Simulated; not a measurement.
Starting geometry of a relaxation of a model of amorphous Al₆₄O₉₄, as a machine-learned potential (CHGNet) left it. It is a model cell: composition and starting density were chosen by hand, and all elements were melted together. Formal charges leave 4 electrons over.

```xyz
158
Lattice="12.4709 0.0000 0.0000 0.0000 12.4709 0.0000 0.0000 0.0000 12.4709" Properties=species:S:1:pos:R:3 pbc="T T T"
Al     7.3762     3.8868     1.5098
Al     6.4115    10.5684     7.4518
Al     3.9225     6.3912     1.5525
Al     1.2658     5.3174     2.8836
Al     9.5236    12.0629     9.9519
Al     9.6455     9.4055    10.2936
Al    11.3434     5.4900     0.7833
Al     8.3091     6.6437     0.9021
Al     7.2118     5.3764     6.3425
Al    11.2490    10.4289     3.7144
Al     1.7148    10.2703     0.6742
Al     2.5895     7.3945     7.6866
Al     5.1270     7.9938     9.4426
Al     4.6013     7.0365     4.9378
Al    11.5965     0.8968     3.9805
Al     8.6264     2.5729     4.4359
Al     7.4797     8.1296     8.1907
Al     4.2617    11.3275     1.9752
Al    11.0607     2.0229    11.5742
Al     8.4363     0.9526    12.4290
Al     6.8761     9.5318     0.9974
Al     9.1936     0.0117     7.1551
Al     3.2906     3.2409     1.5799
Al     9.3567     9.5215     6.0778
Al     0.9290     0.8725     9.2012
Al     3.5828     3.4427     4.7328
Al     9.8111     7.0822     7.7708
Al     1.6410     5.8652     5.5168
Al     1.6102     0.8895    11.8067
Al     3.5364     2.6468    10.1963
Al     1.5973    10.0046     8.1308
Al     1.2525     8.5198     3.6368
Al     6.2328     9.6484     3.8760
Al     8.6352    11.7475     2.8999
Al     3.5838     5.1504     9.2481
Al     1.2853     7.5277     0.5848
Al     1.5648     0.5844     1.9488
Al     5.3028     4.3097    11.9099
Al    10.8128     8.4733     0.8467
Al     5.5650     1.6561     3.1173
Al     3.7701    10.0270     5.7345
Al     1.0766     2.6738     6.3004
Al     1.8889    11.3551     4.3147
Al     3.8539     0.7628     5.9787
Al    11.5426    11.1360     8.0002
Al     9.0669     8.9219     2.8136
Al     5.3800     3.1460     7.4085
Al    12.1681     8.4283     6.1918
Al     6.4557    12.4002     5.1263
Al     2.2382     8.0985    10.6197
Al     0.0529     3.2063     1.6438
Al     5.5893     1.3756     0.2694
Al     6.7044    11.3208    10.7539
Al     8.6252     2.9253     7.2298
Al     8.7837     4.1867    11.5529
Al     6.7971     5.3752     9.4322
Al     1.0214     4.9238    10.9674
Al     0.3214     5.4458     7.9699
Al     6.6152     6.6212     3.3491
Al     4.4506     9.2438    12.2164
Al     6.6502     0.6963     8.1589
Al     9.6237     2.2391     1.9762
Al    11.2291     1.8787     7.1497
Al    10.5589     4.3905     9.3062
O      2.8224    11.7742     5.7610
O     10.0804    10.9691     6.7735
O      7.3326     8.2847     3.4035
O      7.2023     7.9216     0.4839
O      6.8386     0.4293    11.8065
O      3.4821    10.5447     0.5649
O      8.1620     6.6689     7.1999
O      7.3747    12.2150     6.7085
O     10.2397     2.0617     3.6638
O      7.0773     2.4223     7.9327
O      8.4884     0.4066     8.7826
O      2.1471     6.3853     1.7036
O      7.2306    11.1871     4.0530
O      0.7611     4.4518     6.4639
O     10.2740     3.3919    10.7980
O      7.7845     9.4346     6.8731
O      8.5969     2.7177     0.3003
O      3.2183     6.7060     5.9972
O      0.0024     4.3806    12.3480
O      5.0120     1.2198     7.2823
O      6.3103     4.8193     7.7812
O      6.1403    11.6634     9.0622
O     10.2707     8.7857    11.7321
O      2.6604     2.1502     5.6658
O      4.0805     2.7722     3.1226
O     12.3987     4.6051     9.5712
O     10.2646    11.9739     3.6418
O      0.3241     1.5934     2.6859
O      0.5607     2.0457     7.9225
O      4.8973     0.6225     4.5048
O      2.3506     4.6696     4.3315
O      5.3158    11.0012     6.0993
O      6.2801     6.2609     5.1019
O      5.8907     9.1120     8.3350
O      5.2052     5.0930    10.3381
O      8.4549     3.3676     2.8007
O      8.2196     3.9214     5.7761
O      4.0692     6.8685     8.6682
O      6.1358     2.5704     1.5356
O      8.4820     4.8527     9.8760
O      9.6226     9.5755     4.3609
O      0.8966    11.6214     8.6915
O      5.0922     0.3868     1.6950
O     10.9194     5.8124     8.1281
O      0.7153     7.0454     6.7430
O      4.9538     3.6355     5.7673
O      3.9644     8.7501    10.5735
O     10.9558     0.3817     8.0507
O      1.6501     8.4629     9.0366
O      4.2239     4.6669     0.8602
O      2.0290     5.7460     8.4563
O      5.5119    10.0474     2.2518
O     12.0120     7.1459     0.7573
O     10.2323     3.1820     7.9920
O      2.4704     1.6804     0.7545
O      8.2728    10.2850     1.8427
O      2.6159     4.1362    10.6124
O     10.8787     9.6592     2.1469
O      7.3815     5.6475     2.1228
O      4.7909     6.6145     3.1293
O      0.0905     1.2739    10.8777
O      2.4454     9.6560     4.3886
O     12.2807     9.1027     4.5405
O     10.6726    10.7210     9.5390
O      7.0288     4.5424    12.2768
O      1.6208     6.5936    11.3899
O      1.3300     9.0055     1.9146
O      7.1957     1.4270     4.1907
O      9.8286     0.6701    11.3483
O      9.1599     8.2610     8.9907
O      1.7152     3.7961     1.9738
O     11.1041     2.3212     0.8822
O      9.5694     5.4342     0.2175
O      2.4908     1.1771    10.2333
O      1.4714     9.0412    11.9096
O      1.0446     6.7730     4.0313
O      6.7037     7.1443     9.5416
O      5.9937    10.1974    11.9860
O      9.3920     1.5834     6.2540
O      0.1943    11.7336     4.0079
O     11.9447     4.8015     2.3733
O      0.0508     9.8106     7.2401
O      8.3931    10.7698    10.5930
O      8.7639     0.5896     1.6608
O      2.9447     9.3142     7.1483
O     10.4479     8.1406     6.5145
O      4.7978     2.5488    11.5691
O      2.7018    11.9369     2.7866
O      1.1426    11.9877     0.4917
O      4.9684     8.8069     4.8921
O      9.5484     7.5475     1.8054
O      4.1362     7.7627     0.5515
O      4.0586     3.4197     8.6578
O     12.1447     1.7688     5.5696
```

These are PBE, scalar-relativistic without spin-orbit coupling (plane waves to 420 eV, PAW) values and carry that method's errors. Sampling: the zone centre alone; Fermi-Dirac width 0.02 eV; no spin polarisation. The cell may change its volume and shape.

Bonds are counted up to Al-Al 2.66 Å, Al-O 2.28 Å, O-O 1.58 Å. Two cations that share two anions don't count as bonded, nor two that share one unless they lie closer than Al-Al 2.59 Å.

Question: What does the relaxation do?

Answer: The energy falls by 16 meV/atom in 19 steps, and the largest force component goes from 0.88 to 0.016 eV/Å. The calculation finished and met its thresholds. The volume changes by -1.4 %, to 1912.1 Å³ (the energy change holds a step of up to some meV/atom where a fresh plane-wave basis is taken at the new cell). Stress components of up to 0.1 GPa stay. Mean coordination at one set of cut-offs (metal atoms count anions alone where O, N, F or Cl are present): Al 4.41 to 4.38, O 3.00 to 2.98.

Question: Which 6 atoms move most, and how (Å, apart from the cell's own change and a common shift)?

Answer: 
```json
[
 {"atom": "Al29", "dx": "1.31", "dy": "-0.48", "dz": "0.03"},
 {"atom": "Al52", "dx": "-0.29", "dy": "-0.25", "dz": "-0.14"},
 {"atom": "O153", "dx": "0.32", "dy": "0.01", "dz": "-0.16"},
 {"atom": "O125", "dx": "-0.24", "dy": "0.08", "dz": "-0.23"},
 {"atom": "O119", "dx": "0.30", "dy": "0.01", "dz": "0.08"},
 {"atom": "O156", "dx": "0.21", "dy": "-0.14", "dz": "-0.09"}
]
```
